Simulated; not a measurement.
```
CELL_PARAMETERS angstrom
      4.00976     4.03229     0.00138
     -4.02757     4.04981     0.00248
     -0.00113     0.00393     7.97769
ATOMIC_POSITIONS crystal
  K  0.00140 0.00375 0.00102
  Na 0.00645 0.03306 0.50456
  K  0.50141 0.50375 0.00102
  Na 0.50664 0.53303 0.50458
  Nb 0.50190 0.01971 0.25581
  Ta 0.50312 0.00983 0.75019
  Nb 0.00190 0.51971 0.25581
  Ta 0.00312 0.50983 0.75019
  O  0.49986 0.98922 0.99645
  O  0.49875 0.98043 0.49742
  O  0.00020 0.48914 0.99645
  O  0.99817 0.48053 0.49743
  O  0.24856 0.73594 0.25311
  O  0.24923 0.73923 0.74142
  O  0.74846 0.23604 0.25293
  O  0.74919 0.23927 0.74159
  O  0.24914 0.23555 0.25241
  O  0.24923 0.23899 0.74137
  O  0.74925 0.73565 0.25214
  O  0.74927 0.73903 0.74163
```

Computed with PBE (plane waves to 420 eV, PAW). Spin–orbit coupling is left out; the runs are not spin-polarised; PBE gaps are too small against experiment. Its k-point mesh 4×4×3, Fermi–Dirac width 0.01 eV.

Task: Give the composition and order of this alloy cell, and its volume, bond lengths and gap.

Result: A 20-atom cell of (K,Na)(Nb,Ta)O3 started in the perovskite structure, site fractions K 0.500, Na 0.500, Nb 0.500, Ta 0.500, short-range order +0.33 among the nearest mixed sites (0 is random, a negative value favours unlike neighbours), space group P1 at the end.
```
Item                                                                                            Result
--------------------------------------------------------  --------------------------------------------
volume per atom                                                                               12.96 Å³
K–O bonds (within 1.22 times the sum of covalent radii)   2.862 Å on average, from 2.773 to 2.944 (24)
Na–O bonds (within 1.22 times the sum of covalent radii)  2.683 Å on average, from 2.556 to 2.814 (12)
Nb–O bonds (within 1.22 times the sum of covalent radii)  2.016 Å on average, from 1.874 to 2.175 (12)
O–Ta bonds (within 1.22 times the sum of covalent radii)  2.011 Å on average, from 1.924 to 2.122 (12)
PBE gap over the mesh and listed points off it                                                 2.25 eV
```
